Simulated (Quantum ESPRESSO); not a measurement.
A working Quantum ESPRESSO input for CaCu₂O₃ (Pmmn, 12 atoms in the cell) (DFT, PBEsol, plane waves, PSlibrary PAW (PBE) pseudopotentials):

```fortran
&CONTROL
 calculation = 'scf'
 prefix = 'run'
 outdir = './out'
 pseudo_dir = './'
 tprnfor = .true.
 tstress = .true.
/
&SYSTEM
 ibrav = 8
 A = 4.110000000
 B = 9.850000000
 C = 3.470000000
 nat = 12
 ntyp = 3
 ecutwfc = 55
 ecutrho = 330
 occupations = 'smearing'
 smearing = 'marzari-vanderbilt'
 degauss = 0.019992
 input_dft = 'pbesol'
/
&ELECTRONS
 conv_thr = 1.0d-10
 mixing_beta = 0.3
/
ATOMIC_SPECIES
Ca    40.0780  Ca.pbe-spn-kjpaw_psl.1.0.0.UPF
Cu    63.5460  Cu.pbe-dn-kjpaw_psl.1.0.0.UPF
O     15.9990  O.pbe-n-kjpaw_psl.0.1.UPF
ATOMIC_POSITIONS {crystal}
Ca    0.000000000    0.000000000    0.656700000
Ca    0.500000000    0.500000000    0.343300000
Cu    0.500000000    0.834000000    0.153400000
Cu    0.500000000    0.166000000    0.153400000
Cu    0.000000000    0.334000000    0.846600000
Cu    0.000000000    0.666000000    0.846600000
O     0.000000000    0.829000000    0.129000000
O     0.000000000    0.171000000    0.129000000
O     0.500000000    0.329000000    0.871000000
O     0.500000000    0.671000000    0.871000000
O     0.500000000    0.000000000    0.415000000
O     0.000000000    0.500000000    0.585000000
K_POINTS {automatic}
4 2 5  0 0 0
```

The run converged in 16 iterations: free energy E − TS -18405.0404 eV; Fermi level (on the code's own zero) 8.98 eV; pressure -0.63 GPa; largest force (vector length) 0.342 eV/Å. Each of these slips is then made, one at a time:

(1)
```diff
- ecutrho = 330
+ ecut_rho = 330
```

(2)
```diff
-4 2 5  0 0 0
+1 1 1  0 0 0
```

(3)
files of Ca and Cu swapped in ATOMIC_SPECIES, so the sites hold each other's element; pseudopotentials: {Ca: Ca.pbe-spn-kjpaw_psl.1.0.0.UPF, Cu: Cu.pbe-dn-kjpaw_psl.1.0.0.UPF, O: O.pbe-n-kjpaw_psl.0.1.UPF} → {Ca: Cu.pbe-dn-kjpaw_psl.1.0.0.UPF, Cu: Ca.pbe-spn-kjpaw_psl.1.0.0.UPF, O: O.pbe-n-kjpaw_psl.0.1.UPF}

### Question
Predict the outcome of each change.

### Answer

(1) A keyword that the program does not know. The program stopped before any SCF iteration.
```
Error in routine  read_namelists (1):
bad line in namelist &system: " ecut_rho = 330" (error could be in the previous line)
```

(2) A single k-point for a small cell that has no clean gap in this run without spin polarisation. The run converged in 18 iterations without an error; against the sound input the free energy rises by 516 meV/atom, the pressure goes from -0.63 to 1.85 GPa and the largest force goes from 0.342 to 1.461 eV/Å.

(3) Potential files assigned to the wrong elements. The run converged in 20 iterations without an error; against the sound input the pressure goes from -0.63 to 44.49 GPa and the largest force goes from 0.342 to 7.307 eV/Å.

The starting cell comes from a database of published, mostly measured structures (it also holds non-ambient and calculated ones), without a prior relaxation at this level. Spin polarisation is off, so the antiferromagnetic, insulating state expected of this Cu²⁺ oxide cannot be reached. The run gives no clean gap (levels at the Fermi energy touch, overlap or are partly filled at this smearing), which alone does not show that the compound is a metal. Without a gap this mesh is coarse (it stands for a supercell whose shortest vector is 16 Å).

Left out of this page: 4 runs of the series outside the window shown, repeating another row's setting, or not comparable.
